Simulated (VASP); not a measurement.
ZrO2: stress against strain

ZrO2 (fluorite, Fm-3m, 10.843 Å³/atom and stress up to 0.24 GPa in the relaxed cell, cube axes along x, y and z) under a strain ε along a cube axis (axis z), the other axes held. PBEsol in VASP (plane waves, PAW), 600 eV, 10×10×10 Γ-centred mesh, Gaussian smearing 0.05 eV; ions are relaxed, or left where forces stay under 0.02 eV/Å, within the symmetry of each cell. Stress is positive for a compressed cell.

Here s stands for strain and y for stress zz.

| strain (%) | stress zz (GPa) |
|---|---|
| -1.00 | 5.37 |
| -0.50 | 2.53 |
| 0.00 | -0.24 |
| 0.50 | -2.95 |
| 1.00 | -5.61 |
| 2.50 | ? |

Taking a straight line for y over the 5 complete rows: Means: s 0, y -0.180. About the means, the sum of products is -13.720 and the sum of squares of s is 2.5000; the slope is their ratio. Least squares gives y = -0.180 - 5.4880·s. Residuals (row less fit): 0.062, -0.034, -0.060, -0.026, 0.058; standard error 0.065 (degrees of freedom: 3). The slope gives the elastic constant C11 = 549 ± 4 GPa (± standard error of the fit, which holds the terms cut off).

**Question.** Predict the withheld y at s = 2.50 from the fit, and compare with the calculation.

**Answer.** y = -0.180 - 5.4880 × 2.5 = -13.900 GPa. The calculation gives -13.24 GPa, 0.660 GPa above the prediction (3.5 % of the range of y in the table). The row lies outside the fitted rows, so this is an extrapolation. From the scatter of the fitted rows alone, a prediction at this place has a standard error of 0.125 GPa, so the miss is 5.3 times that.

A polynomial of degree 2 through the 7 other runs of the series gives -13.23 there, so most of the miss is curvature that the fit leaves out. The primitive cell can neither tilt nor turn polar against its symmetry, as such crystals can under strain. ZrO2 is here the high-temperature cubic form, which is unstable at 0 K; the monoclinic form is the stable one. Rows are the converged runs of the series near zero and its far end, less any whose ions stayed unrelaxed beside relaxed ones; series whose fitted rows scatter by over a few per cent of the range, as at a crossing or softening among them, aren't shown in this form. Most that stay on the fit to the last digits aren't either.
